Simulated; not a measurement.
The parent structure is MgSe in the rock salt structure (space group Fm-3m, No. 225; a = 5.450 Å). Axes: x, y, z lie along the cube axes.

Now apply this change: uniaxial strain ε_zz = −0.50 %, all other strain components held at zero, atoms relaxed at fixed cell.

Method: DFT with PBEsol, PAW potentials and a 420 eV plane-wave cutoff, no SOC.

Task: Give the band edges at the high-symmetry points of the new zone, measured from its valence-band maximum.

Result: 
```tsv
point	valence edge (eV)	conduction edge (eV)
Γ	0.00	2.53
X	-1.79	1.78
P	-2.62	4.58
N	-0.60	3.71
M	-1.84	1.76
S	-1.49	2.96
S₀	-1.49	2.96
R	-2.58	4.53
G	-2.58	4.53
```

The gap is 1.76 eV, indirect, Γ → M.

Whether these cells are dynamically stable was not tested. Labels are those of the standard path for the cell's own space group.
